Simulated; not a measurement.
Terminations of the (111) surface of fcc Ag, measured from the surface 'clean 1x1'. Atoms come from or go to: Ag: fcc Ag, Au: fcc Au, Fe: bcc Fe, ferromagnetic, Re: hcp Re, Ru: hcp Ru, Si: silicon, Sn: beta tin, Ta: bcc Ta, Te: trigonal Te, V: bcc V. ΔE is the energy of forming the row's surface from that one (negative: more stable at these reservoirs); the vacuum level's shift is aligned on the shared bottom. No zero-point or thermal terms. These are constructed structures in small cells; real faces may alloy, dewet or reconstruct in larger ones, and not all known structures of the face are among them. Slabs of about 12 Å, Fermi-Dirac smearing of 0.1 eV. Bottom of the slabs: a bare face, its two planes held. Relaxed from the named starts with such symmetry as they have, on meshes of like density; energies extrapolated to zero smearing; spin only where a row says so; no spin-orbit coupling, no U. Brackets mark spin-polarised runs, whose order is one that fits the cell. A dash marks a value that is undefined for that row (no clear gap, or no work function of a gapped slab) or was not read reliably on its mesh.

Computed with PBE (plane waves to 420 eV, PAW).

```csv
surface,atoms added per 1x1,ΔE per 1x1 (eV),shift of the vacuum level (eV),work function (eV)
"(√3x√3)R30° layer of Te, one a cell, on the site that continues the host's stacking",+0.333 Te,-0.22,0.70,5.12
"a layer of Fe in place of the second plane [spin, 3.0 μB a cell]","-1 Ag, +1 Fe",0.96,-0.29,4.16
a pseudomorphic layer of Ta in the other hollow,+1 Ta,1.35,0.74,5.16
"p(2x2) layer of Te, one a cell, on the site that continues the host's stacking",+0.25 Te,-0.19,0.53,4.96
"a layer of V in place of the second plane [spin, 1.0 μB a cell]","-1 Ag, +1 V",1.08,-0.47,3.96
a pseudomorphic layer of Au in the other hollow,+1 Au,-0.13,0.54,4.94
a layer of Ru in place of the third plane,"-1 Ag, +1 Ru",?,-0.11,4.25
"(√3x√3)R30°, one Ag site of the top plane empty",-0.333 Ag,?,-0.34,4.10
a layer of Sn in place of the second plane,"-1 Ag, +1 Sn",0.47,0.22,4.65
a layer of Si in place of the second plane,"-1 Ag, +1 Si",?,0.32,4.73
a layer of Re in place of the third plane,"-1 Ag, +1 Re",?,-0.21,4.15
top plane shifted to the other hollow,none,?,0.00,4.45
```

Question: What belongs in the gaps?

Answer: 
- a layer of Ru in place of the third plane, ΔE per 1x1 (eV): 1.37
- (√3x√3)R30°, one Ag site of the top plane empty, ΔE per 1x1 (eV): 0.17
- a layer of Si in place of the second plane, ΔE per 1x1 (eV): 0.64
- a layer of Re in place of the third plane, ΔE per 1x1 (eV): 1.62
- top plane shifted to the other hollow, ΔE per 1x1 (eV): 0.00
